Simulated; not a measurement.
Consider TiB2 (space group P6/mmm, No. 191).

```
TiB2
1.0
    3.01738     0.00000     0.00000
   -1.50869     2.61313     0.00000
    0.00000     0.00000     3.18507
Ti B
1 2
Cartesian
  0.00000   0.00000   0.00000
  1.50869   0.87104   1.59254
  0.00000   1.74209   1.59254
```

Cartesian axes are those of the cell as printed.

Calculations: Kohn–Sham DFT with the PBEsol functional, run with PAW and 420 eV plane waves, spin-orbit coupling left out.

For the base:

| Property | Value |
|---|---|
| Shortest interatomic distance | 1.742 Å |
| Pressure | 0.0 GPa |
| Band gap | zero |

The change: tensile biaxial strain of 2.50 % in the plane normal to [001], as in epitaxy on a mismatched substrate; the out-of-plane cell vector and the atoms relax.

Q: Estimate the effect on the shortest interatomic distance.

A: The shortest interatomic distance goes up by 0.044 Å to 1.786 Å.

Q: What happens to the pressure?

A: The pressure (mean of the normal stresses, compression positive) goes from zero to -10.5 GPa.

Q: What happens to the band gap?

A: The band gap stays zero.

The mesh was chosen for an insulator and is coarse for the gapless case. Without a gap, meshes like the base's 13×13×10 leave anisotropic stresses uncertain by several tenths of a GPa, and small strain energies with them. No phonon test of stability was made. The final runs are not spin-polarised.
